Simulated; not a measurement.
Start of a relaxation of BaF2 (1 1 1) on rock-salt PbSe (1 1 1) (film strained to the substrate, faces as cut), prepared with a machine-learned potential:

```yaml
crystal:
  lattice:
    - [4.39647, 0.00000, -0.01130]
    - [-2.19824, 3.80746, 0.06901]
    - [1.94044, 0.79727, 31.28763]
  atoms:
    - { symbol: Pb, position: [0.86732, 0.14734, 0.09008] }
    - { symbol: Pb, position: [0.13325, 0.74523, 0.21093] }
    - { symbol: Pb, position: [0.39288, 0.36785, 0.32881] }
    - { symbol: Pb, position: [0.63410, 0.97206, 0.44585] }
    - { symbol: Se, position: [0.22570, 0.83638, 0.04805] }
    - { symbol: Se, position: [0.49292, 0.42627, 0.16756] }
    - { symbol: Se, position: [0.75542, 0.05235, 0.28453] }
    - { symbol: Se, position: [0.00237, 0.65763, 0.40218] }
    - { symbol: Ba, position: [0.82211, 0.41786, 0.57690] }
    - { symbol: Ba, position: [0.41548, 0.71047, 0.69457] }
    - { symbol: Ba, position: [0.01261, 0.00466, 0.81276] }
    - { symbol: Ba, position: [0.61002, 0.29102, 0.92984] }
    - { symbol: F, position: [0.17156, 0.09318, 0.54949] }
    - { symbol: F, position: [0.47093, 0.74045, 0.60534] }
    - { symbol: F, position: [0.76931, 0.38861, 0.66056] }
    - { symbol: F, position: [0.06677, 0.03518, 0.72024] }
    - { symbol: F, position: [0.36540, 0.68282, 0.77967] }
    - { symbol: F, position: [0.66299, 0.32824, 0.84050] }
    - { symbol: F, position: [0.96381, 0.97224, 0.89652] }
    - { symbol: F, position: [0.26572, 0.61649, 0.94930] }
```

Computed with PBE (plane waves to 420 eV, PAW). No spin–orbit coupling; the runs are not spin-polarised. Its k-point mesh 6×6×1, Fermi–Dirac width 0.05 eV.

Held fixed: cell quantities a, b, gamma; free forces relaxed under 0.04 eV/Å.

Problem. What does it relax into, and how much energy is released?

Solution. The energy falls by 0.254 eV, and the end has space group P1.

```yaml
crystal:
  lattice:
    - [4.39648, -0.00053, 0.00449]
    - [-2.19814, 3.80334, 0.19117]
    - [2.05245, 1.86707, 31.16988]
  atoms:
    - { symbol: Pb, position: [0.98400, 0.29534, 0.08787] }
    - { symbol: Pb, position: [0.18985, 0.83717, 0.21398] }
    - { symbol: Pb, position: [0.40167, 0.38222, 0.33889] }
    - { symbol: Pb, position: [0.61629, 0.92890, 0.46391] }
    - { symbol: Se, position: [0.35765, 0.00150, 0.04343] }
    - { symbol: Se, position: [0.56558, 0.54508, 0.16785] }
    - { symbol: Se, position: [0.77787, 0.09043, 0.29266] }
    - { symbol: Se, position: [0.99241, 0.63687, 0.41820] }
    - { symbol: Ba, position: [0.84657, 0.47593, 0.57525] }
    - { symbol: Ba, position: [0.40363, 0.69930, 0.69232] }
    - { symbol: Ba, position: [0.95895, 0.92138, 0.81007] }
    - { symbol: Ba, position: [0.51431, 0.14467, 0.92698] }
    - { symbol: F, position: [0.21314, 0.17562, 0.53976] }
    - { symbol: F, position: [0.49032, 0.78662, 0.59996] }
    - { symbol: F, position: [0.76957, 0.39838, 0.65760] }
    - { symbol: F, position: [0.04798, 0.01054, 0.71625] }
    - { symbol: F, position: [0.32486, 0.62026, 0.77559] }
    - { symbol: F, position: [0.60226, 0.23170, 0.83492] }
    - { symbol: F, position: [0.88059, 0.84374, 0.89232] }
    - { symbol: F, position: [0.16320, 0.46069, 0.94589] }
```
